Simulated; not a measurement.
Take Pd in the fcc (Cu type) structure (space group Fm-3m, No. 225; a = 3.9453 Å; relaxed with 0.1 eV smearing) as the base. Axes: x, y, z lie along the cube axes.

Method: PBE (plane waves to 420 eV, PAW, scalar-relativistic without spin-orbit coupling), earlier PAW set.

Strains are applied to the cell and any free atomic positions relax; under biaxial strain the out-of-plane vector relaxes too.

One change was made to it. Results:

The energy goes up by 1.2 meV/atom; the shortest interatomic distance decreases by 0.026 Å, from 2.790 Å to 2.764 Å.

**Question.** Which of these changes matches the shifts?
A) biaxial strain +4.55 %, plane normal [001], relaxed out of plane
B) strain tensor (xx, yy, zz, yz, xz, xy) = (−0.15, −1.08, −0.98, −0.58, +0.01, +0.24) %
C) uniaxial strain ε_yy = +2.94 %
D) strain tensor (xx, yy, zz, yz, xz, xy) = (+1.15, +0.94, −1.79, +2.03, −1.06, +0.58) %
E) tensor shear ε_yz = −0.94 %

**Answer.** E, tensor shear ε_yz = −0.94 %. For comparison, the energy relative to the base in the other runs: biaxial strain +4.55 %, plane normal [001], relaxed out of plane gives +19 meV/atom; strain tensor (xx, yy, zz, yz, xz, xy) = (−0.15, −1.08, −0.98, −0.58, +0.01, +0.24) % gives +4.8 meV/atom; strain tensor (xx, yy, zz, yz, xz, xy) = (+1.15, +0.94, −1.79, +2.03, −1.06, +0.58) % gives +9.7 meV/atom; uniaxial strain ε_yy = +2.94 % gives +7.9 meV/atom.

Whether these cells are dynamically stable was not tested. The final runs are not spin-polarised. Pd lies near a magnetic instability that expansion can trigger; it was not tested.

The program is a first-principles code.
